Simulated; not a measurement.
**Element substitutions in HgTe**

Consider HgTe in the zinc blende structure (space group F-43m, No. 216).

```
CELL_PARAMETERS angstrom
      0.00000     3.28672     3.28672
      3.28672     0.00000     3.28672
      3.28672     3.28672     0.00000
ATOMIC_POSITIONS crystal
  Te 0.75000 0.75000 0.75000
  Hg 0.00000 0.00000 0.00000
```

Each row replaces one element on all its sites; cell and atoms are relaxed.

Calculations: unnamed code, r2SCAN, PAW, cutoff 500 eV, spin-orbit coupling left out, earlier PAW set.

```csv
variant,shortest interatomic distance,density
base,2.846 Å,7.67 g/cm³
Hg → Au,2.688 Å,9.01 g/cm³
Te → H,2.148 Å,10.97 g/cm³
Te → Sb,2.792 Å,7.98 g/cm³
Hg → Pd,2.597 Å,7.20 g/cm³
```

Whether these cells are dynamically stable was not tested. As relaxed here, AuTe, HgH, HgSb and PdTe are hypothetical phases, not in the database extracts checked. All final runs are without spin polarisation. An odd electron count without spin: AuTe, HgH and HgSb.
